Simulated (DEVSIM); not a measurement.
Structure: illuminated In0.49Ga0.51P p-on-n cell, one wavelength, at 250 K.

```csv
layer (left to right),material,thickness (μm),Nd (cm⁻³),Na (cm⁻³),τn (s),τp (s),absorption coefficient (cm⁻¹)
1,In0.49Ga0.51P,0.0680,-,2.2e18,2.1e-10,1.3e-9,24000
2,In0.49Ga0.51P,1.10,1.2e17,-,1.1e-8,1.1e-8,24000
```

Left contact: ohmic, minority electron recombination velocity 300 cm/s. Right contact: ohmic, minority hole recombination velocity 2000 cm/s. Voltage is applied to the left contact. Recombination: SRH at mid-gap, radiative, Auger. Light enters at the left, 2.9e16 photons cm⁻² s⁻¹, one pass, no reflection. Mobility is μmin + (μ − μmin)/(1 + (N/Nref)^α).

Constants are typed, rounded textbook-type inputs, not results; the design itself was drawn at random and stands for no fabricated device. Values at 300 K; Nc and Nv go as T^1.5, mobilities as T to minus their exponent, the gap by Varshni's rule with the affinity fixed.

```csv
parameter,In0.49Ga0.51P
gap (eV),1.89
affinity (eV),4
permittivity,11.8
Nc (cm⁻³),9e17
Nv (cm⁻³),1.3e19
μn (cm²/Vs),1500
μp (cm²/Vs),80
"μn,min",400
"μp,min",15
"Nref,n",2e16
"Nref,p",1.5e17
αn,0.7
αp,0.8
T exponent of μn,1.66
T exponent of μp,2
B (cm³/s),1e-10
Cn (cm⁶/s),3e-30
Cp (cm⁶/s),3e-30
Varshni α (eV/K),0.0005
Varshni β (K),250
```

DEVSIM, 1D drift-diffusion, Boltzmann statistics, complete ionisation; no tunnelling, impact ionisation, image-force lowering or self-heating.

Base results: largest power (mW/cm²) 5.25; dark forward voltage at 100 A/cm² (V) 1.766; share of generated pairs collected at short circuit 0.913; dark forward voltage at 1 A/cm² (V) 1.658.

Problem. What follows from this one change: recombination velocity at the right contact 2000 → 10000 cm/s?

Solution. largest power 5.25 → 5.02 mW/cm²; dark forward voltage at 100 A/cm² 1.766 → 1.761 V; share of generated pairs collected at short circuit 0.913 → 0.880; dark forward voltage at 1 A/cm² little changed (1.654 V).

Problem. What follows from this one change: minority lifetime in layer 1 2.1e-10 → 6.3e-11 s?

Solution. largest power little changed (5.23 mW/cm²); dark forward voltage at 100 A/cm² 1.766 → 1.757 V; share of generated pairs collected at short circuit little changed (0.911); dark forward voltage at 1 A/cm² 1.658 → 1.651 V.

Problem. What follows from this one change: thickness of layer 1 0.068 → 0.024 μm?

Solution. largest power 5.25 → 5.14 mW/cm²; dark forward voltage at 100 A/cm² 1.766 → 1.770 V; share of generated pairs collected at short circuit 0.913 → 0.904; dark forward voltage at 1 A/cm² little changed (1.660 V).

Problem. What follows from this one change: constant mobility in place of the doping-dependent one?

Solution. largest power 5.25 → 5.47 mW/cm²; dark forward voltage at 100 A/cm² little changed (1.764 V); share of generated pairs collected at short circuit 0.913 → 0.942; dark forward voltage at 1 A/cm² little changed (1.656 V).
